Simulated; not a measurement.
Starting geometry of a relaxation of a model of amorphous Si24O47S, as a machine-learned potential (CHGNet) left it. It is a model cell: composition and starting density were chosen by hand, and all elements were melted together.

```
O47SSi24
1.0
   10.30729     0.00000     0.00000
    0.00000    10.30729     0.00000
    0.00000     0.00000    10.30729
Si O S
24 47 1
Direct
  0.66985   0.60261   0.19850
  0.54386   0.25976   0.89502
  0.75081   0.89195   0.13838
  0.67389   0.20577   0.44170
  0.68328   0.48554   0.48234
  0.85811   0.59505   0.96904
  0.20870   0.69112   0.35706
  0.02493   0.27084   0.19836
  0.12344   0.67797   0.05489
  0.18302   0.09926   0.37955
  0.50476   0.33104   0.62733
  0.08939   0.45038   0.44257
  0.03042   0.69028   0.58040
  0.76497   0.68217   0.69386
  0.52899   0.06425   0.23528
  0.19937   0.29451   0.67872
  0.39652   0.89055   0.43622
  0.31413   0.23696   0.23188
  0.22686   0.77366   0.79132
  0.89272   0.06596   0.33505
  0.64903   0.00215   0.93796
  0.44635   0.45519   0.06885
  0.07468   0.41556   0.94000
  0.50152   0.83994   0.71659
  0.03178   0.38270   0.30878
  0.74816   0.54976   0.61029
  0.19750   0.76699   0.94691
  0.77539   0.65993   0.85118
  0.50834   0.94761   0.33794
  0.26236   0.97032   0.40794
  0.39658   0.11660   0.16906
  0.29297   0.21795   0.39174
  0.60338   0.18714   0.29864
  0.89879   0.18066   0.22419
  0.66865   0.15368   0.90888
  0.34770   0.37616   0.17674
  0.61583   0.99728   0.11428
  0.99143   0.54771   0.51937
  0.77079   0.54193   0.09104
  0.35559   0.74440   0.39126
  0.12083   0.33996   0.54960
  0.10201   0.76110   0.45543
  0.56021   0.34925   0.02543
  0.15751   0.16701   0.21744
  0.15870   0.52695   0.01640
  0.44669   0.91145   0.58485
  0.38308   0.74781   0.76917
  0.56234   0.19874   0.55440
  0.93422   0.47470   0.89941
  0.03217   0.07074   0.41370
  0.19907   0.92005   0.73425
  0.53273   0.45223   0.52668
  0.13456   0.67780   0.70266
  0.89575   0.75526   0.63611
  0.35164   0.32449   0.65746
  0.63320   0.76660   0.67228
  0.58228   0.34610   0.76526
  0.78206   0.08909   0.44507
  0.77900   0.91730   0.98139
  0.16884   0.71226   0.20337
  0.17870   0.13657   0.67711
  0.14870   0.36282   0.81219
  0.52263   0.55575   0.16956
  0.75013   0.34420   0.44841
  0.04413   0.30319   0.04776
  0.96553   0.69506   0.03454
  0.54451   0.93507   0.84167
  0.85577   0.93661   0.24729
  0.68175   0.76012   0.17983
  0.69982   0.57377   0.35173
  0.21399   0.53550   0.39252
  0.11841   0.04482   0.79620
```

All values below come from PBE, scalar-relativistic without spin-orbit coupling (plane waves to 420 eV, PAW). Sampling: the zone centre alone; Fermi-Dirac width 0.02 eV; no spin polarisation. One k-point is coarse where levels lie close to the Fermi energy, as here: forces can move by some tenths of an eV/Å on a denser mesh. The cell is held.

Neighbours within Si-Si 2.60 Å, Si-O 1.90 Å, Si-S 2.53 Å, O-O 1.58 Å, O-S 2.05 Å, S-S 2.46 Å count as bonded. Two cations that share two anions don't count as bonded, nor two that share one unless they lie closer than Si-Si 2.38 Å, Si-S 2.31 Å, S-S 2.25 Å.

What does the relaxation do?

The energy falls by 56 meV/atom in 37 steps, and the largest force component goes from 2.25 to 0.027 eV/Å. The calculation finished and met its thresholds. Stress components of up to 2.8 GPa stay. Mean coordination at one set of cut-offs (metal atoms count anions alone where O, N, F or Cl are present): Si 3.92 to 3.96, O 2.04 to 2.00, S 2.00 to 1.00. A later run seeded with moments kept them and lay lower, so this end isn't the lowest state found.

How do the atoms move (Å, apart from the cell's own change and a common shift)?


```csv
atom,dx,dy,dz
S72,-0.41,-0.74,0.59
Si10,-0.09,0.01,0.90
O35,0.73,0.13,-0.45
O65,-0.74,0.16,-0.10
O44,-0.08,0.42,-0.60
Si2,0.55,-0.22,0.10
O61,-0.03,0.01,-0.58
O27,0.27,-0.50,-0.11
O51,0.24,0.08,0.52
O37,0.12,0.28,0.42
O33,-0.33,0.15,0.30
Si22,0.22,-0.31,0.29
O67,0.33,0.02,-0.31
O62,-0.20,-0.40,0.00
Si21,0.09,0.30,-0.29
O32,-0.41,-0.02,-0.06
O57,-0.27,-0.02,0.27
O53,0.18,0.18,-0.24
O45,-0.08,-0.34,-0.02
O49,0.01,0.17,-0.30
O43,0.19,-0.23,0.15
Si9,0.10,-0.27,-0.11
Si23,-0.23,-0.15,-0.12
O30,-0.06,0.02,0.30
Si18,-0.27,-0.13,-0.01
O36,0.15,-0.15,0.19
O48,0.07,0.05,0.27
O56,0.08,-0.06,-0.26
O60,0.13,-0.18,-0.15
O59,-0.17,0.16,0.07
O41,-0.11,0.22,0.05
Si15,-0.11,0.08,0.21
Si3,-0.12,0.20,0.07
O42,-0.01,0.05,-0.23
O38,-0.02,0.14,-0.18
O31,-0.14,-0.10,0.14
Si8,-0.15,0.09,-0.13
Si13,0.08,0.10,-0.16
O28,0.04,0.18,-0.08
O47,0.19,-0.05,-0.04
O52,0.05,0.03,0.19
Si19,0.19,-0.04,-0.03
Si24,0.16,-0.04,-0.09
O39,0.02,0.15,-0.11
Si11,-0.06,0.03,0.16
O66,0.14,-0.06,-0.09
Si6,0.05,0.10,-0.13
Si4,-0.07,0.02,0.14
Si14,0.10,0.05,-0.10
Si16,-0.10,-0.06,-0.10
O29,-0.07,0.02,0.14
O54,0.10,0.06,-0.10
O25,-0.07,0.08,-0.09
O26,0.13,-0.01,-0.02
Si7,0.03,-0.02,-0.12
Si12,-0.04,0.06,-0.10
O34,-0.05,0.06,0.10
Si1,0.06,0.10,-0.03
O63,0.07,0.00,-0.09
O55,-0.09,0.04,0.05
Si17,-0.07,0.00,0.07
O58,-0.10,0.01,-0.01
O69,-0.01,0.09,0.01
O40,-0.02,0.04,-0.07
O70,-0.04,-0.03,-0.03
O64,-0.03,0.00,0.05
O50,-0.04,-0.03,0.02
O46,0.00,-0.04,0.02
Si20,-0.02,0.02,0.03
O71,0.01,0.00,-0.04
Si5,0.01,0.01,0.03
O68,0.01,0.03,0.02
```
